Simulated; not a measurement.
MgB2: response to strain

The reference is MgB$_{2}$ (space group P6/mmm, No. 191; a = 3.064 Å, c = 3.498 Å; relaxed with 0.1 eV smearing). Axes: x lies along a and z along c of the hexagonal cell.

Strains are applied to the cell and any free atomic positions relax.

Computed with plane-wave PAW DFT at the PBEsol level (unnamed code 420 eV), scalar-relativistic without spin-orbit coupling.

Notes on the quantities. energy relative to the base: free energy F; pressure: mean of the normal stresses, compression positive.

| change | energy relative to the base | pressure |
|---|---|---|
| base | 0 meV/atom | 0.0 GPa |
| tensor shear ε_xz = +0.29 % | +0.1 meV/atom | 0.0 GPa |
| tensor shear ε_xz = +1.14 % | +1.2 meV/atom | 0.1 GPa |
| tensor shear ε_xz = +1.71 % | (withheld) | 0.2 GPa |
| tensor shear ε_xz = +1.43 % | +1.9 meV/atom | 0.1 GPa |
| tensor shear ε_xz = +2.00 % | +3.6 meV/atom | 0.2 GPa |
| tensor shear ε_xz = +0.57 % | +0.3 meV/atom | 0.0 GPa |
| tensor shear ε_xz = +0.86 % | +0.7 meV/atom | 0.0 GPa |

**Question.** Complete the table.

**Answer.** 
- tensor shear ε_xz = +1.71 %, energy relative to the base: +2.6 meV/atom

Stability against distortions was not tested. The final runs are not spin-polarised.
